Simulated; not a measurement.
Step 4 of a relaxation of a melt-quenched model of amorphous B32N32Ru. It is a model cell: composition and starting density were chosen by hand, and all elements were melted together.

```
RuB32N32
1.0
    8.75128     0.00000     0.00000
    0.00000     8.75128     0.00000
    0.00000     0.00000     8.75128
B N Ru
32 32 1
Direct
  0.40171   0.44424   0.85991
  0.59662   0.32321   0.36350
  0.77613   0.62089   0.75030
  0.85629   0.84295   0.58954
  0.99315   0.03386   0.42549
  0.92131   0.80189   0.31279
  0.81727   0.07619   0.81233
  0.31167   0.88151   0.66532
  0.23183   0.64159   0.81105
  0.88369   0.44837   0.12102
  0.17036   0.12259   0.71423
  0.45060   0.34595   0.59840
  0.40301   0.62872   0.56859
  0.18773   0.91314   0.91682
  0.65299   0.05010   0.24978
  0.80907   0.12650   0.60383
  0.67971   0.62069   0.49063
  0.74505   0.54972   0.28502
  0.70998   0.77823   0.15427
  0.87099   0.95187   0.07126
  0.16910   0.33988   0.74041
  0.53914   0.44917   0.12226
  0.08088   0.41087   0.21915
  0.17099   0.22863   0.41919
  0.66559   0.34582   0.77358
  0.06112   0.12438   0.95377
  0.84512   0.23601   0.31137
  0.34810   0.42761   0.36031
  0.07041   0.69896   0.06625
  0.48276   0.07898   0.47712
  0.50438   0.86040   0.45831
  0.12134   0.99208   0.18978
  0.74783   0.20566   0.73582
  0.02740   0.54322   0.11776
  0.88740   0.15711   0.46016
  0.79400   0.69018   0.60516
  0.18674   0.23138   0.58731
  0.09962   0.22235   0.82871
  0.40400   0.95158   0.55452
  0.00904   0.85093   0.16969
  0.19433   0.37100   0.32659
  0.55427   0.98275   0.35911
  0.78718   0.70897   0.28736
  0.94250   0.31690   0.20471
  0.94907   0.87597   0.45294
  0.23952   0.47298   0.81491
  0.17754   0.03107   0.03793
  0.53065   0.70257   0.48969
  0.21411   0.97112   0.76175
  0.49619   0.35318   0.75950
  0.46875   0.51433   0.99270
  0.83077   0.97307   0.68299
  0.74532   0.48180   0.80796
  0.12488   0.07675   0.33383
  0.16664   0.74409   0.93847
  0.31289   0.71493   0.68455
  0.51436   0.23468   0.49419
  0.37687   0.47171   0.52302
  0.47364   0.40129   0.26039
  0.70225   0.46825   0.41636
  0.72565   0.94448   0.14236
  0.71851   0.49129   0.12176
  0.90862   0.05822   0.95440
  0.68915   0.21130   0.26403
  0.65575   0.65410   0.96869
```

The numbers are results of PBE, scalar-relativistic without spin-orbit coupling (plane waves to 420 eV, PAW), not measurements. Sampling: one k-point at (1/4, 1/4, 1/4); Fermi-Dirac width 0.01 eV; collinear spin, started from moments on atoms; no Hubbard U, moments started parallel, and no other order was tried (at the end a net moment of 2.0 μB).

Predict the force on each atom.


```
atom     Fx     Fy     Fz
----  -----  -----  -----
B1     0.04  -0.08  -0.23
B2    -0.26  -0.20   0.00
B3    -0.15  -0.21   0.18
B4     0.07   0.08  -0.16
B5    -0.01  -0.09  -0.04
B6     0.13  -0.06   0.09
B7     0.07  -0.18   0.07
B8     0.07   0.01   0.02
B9    -0.14   0.12  -0.02
B10   -0.16   0.02  -0.01
B11    0.06  -0.16  -0.03
B12   -0.01  -0.12   0.13
B13   -0.01  -0.07   0.07
B14    0.09  -0.06  -0.11
B15   -0.03   0.10   0.14
B16    0.12  -0.18  -0.17
B17    0.16   0.20   0.00
B18    0.04  -0.30  -0.16
B19    0.01   0.14   0.02
B20    0.06  -0.06   0.06
B21    0.10   0.10  -0.03
B22    0.04  -0.12   0.35
B23    0.01   0.01  -0.01
B24    0.00  -0.06   0.01
B25   -0.14  -0.24  -0.14
B26    0.00   0.02   0.00
B27   -0.08  -0.09   0.06
B28    0.22   0.06   0.09
B29   -0.04   0.20   0.19
B30    0.01   0.01   0.03
B31    0.02  -0.05   0.10
B32    0.03  -0.06  -0.07
N33   -0.06   0.24   0.15
N34    0.03   0.02  -0.03
N35   -0.09   0.13   0.02
N36   -0.03  -0.03   0.16
N37   -0.01   0.08   0.03
N38    0.00  -0.04   0.10
N39   -0.14  -0.04   0.09
N40    0.08   0.00  -0.08
N41   -0.07  -0.04   0.00
N42    0.02   0.01  -0.16
N43   -0.20  -0.16   0.27
N44   -0.01   0.08   0.06
N45   -0.07  -0.01  -0.08
N46   -0.04  -0.07   0.03
N47   -0.05   0.03   0.10
N48   -0.23   0.10  -0.05
N49   -0.03   0.01   0.05
N50   -0.06  -0.02  -0.03
N51    0.16   0.21  -0.19
N52   -0.06   0.12  -0.02
N53    0.26   0.31   0.14
N54    0.02   0.06   0.00
N55    0.04   0.01  -0.16
N56    0.00  -0.04  -0.03
N57    0.10   0.10  -0.08
N58   -0.02   0.16  -0.13
N59    0.11   0.00  -0.10
N60    0.23   0.18   0.10
N61    0.12   0.09  -0.03
N62    0.02  -0.32   0.34
N63   -0.05   0.01  -0.03
N64    0.00  -0.05   0.02
Ru65  -0.33   0.19  -0.89
```
(forces in eV/Å)
